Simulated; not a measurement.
**A computed series for hypothetical P4_2/mnm GaN: carrier doping**

The reference is GaN (space group P4_2/mnm, No. 136; a = 5.470 Å, c = 3.183 Å; a hypothetical phase, not in the database extracts checked).

Carriers are added at fixed cell with a uniform background; the Fermi–Dirac width is that of 300 K.

Calculations: PBEsol, PAW, 420 eV (without spin polarisation or spin-orbit coupling; magnetic order, which heavy hole doping can favour, was not tried).

Notes on the quantities. Fermi level from band edge: Fermi level relative to the doped band's edge (positive inside the band; to 0.05 eV). Largest internal atomic displacement: relative to the undoped crystal; a dash in a doped row means a small shift of about 0.01 Å or less.

| variant | Fermi level from band edge | gap between the host's bands | largest internal atomic displacement |
|---|---|---|---|
| undoped | – | 1.87 eV | – |
| electrons 5.0×10^21 cm⁻³ | +2.15 eV | 1.77 eV | 0.011 Å |
| electrons 7.0×10^21 cm⁻³ | +2.30 eV | 1.74 eV | 0.018 Å |
| electrons 1.0×10^22 cm⁻³ | +2.45 eV | 1.68 eV | 0.028 Å |
| electrons 2.0×10^22 cm⁻³ | +2.75 eV | 1.49 eV | 0.071 Å |
| holes 5.0×10^21 cm⁻³ | +0.35 eV | 2.00 eV | – |
| holes 7.0×10^21 cm⁻³ | +0.40 eV | 2.05 eV | – |
| holes 1.0×10^22 cm⁻³ | +0.55 eV | 2.12 eV | 0.014 Å |
| holes 2.0×10^22 cm⁻³ | +0.75 eV | 2.37 eV | 0.032 Å |

Carriers are added with a uniform compensating background; total energy and stress of such cells depend on the potential's zero and are not compared; many-body gap narrowing is missing at this level. Stability against distortions was not tested.
